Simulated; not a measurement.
Start from PbTiO$_{3}$ (space group P4mm, No. 99; a = 3.860 Å, c = 4.260 Å).

Perturbation: a hydrostatic pressure of 1.8 GPa.

Levels (PAW): PBEsol (420 eV, no spin-orbit coupling); r2SCAN (500 eV, spin-orbit coupling left out); HSE06 (420 eV, no spin-orbit coupling).

At the geometry relaxed with PBEsol, these levels gave the following band gaps, in shuffled order: (a) 2.84 eV, (b) 1.63 eV, (c) 1.98 eV.

Task: Match each gap to its level.

Result: (a) HSE06; (b) PBEsol; (c) r2SCAN.

Single points use the geometry relaxed with PBEsol. HSE06 gaps are upper bounds (no full band path). With Pb present, leaving out spin-orbit coupling can change the band edges. Load acts through the strain it causes; cell and atoms are relaxed under it. No phonon test of stability was made. The final runs are not spin-polarised.
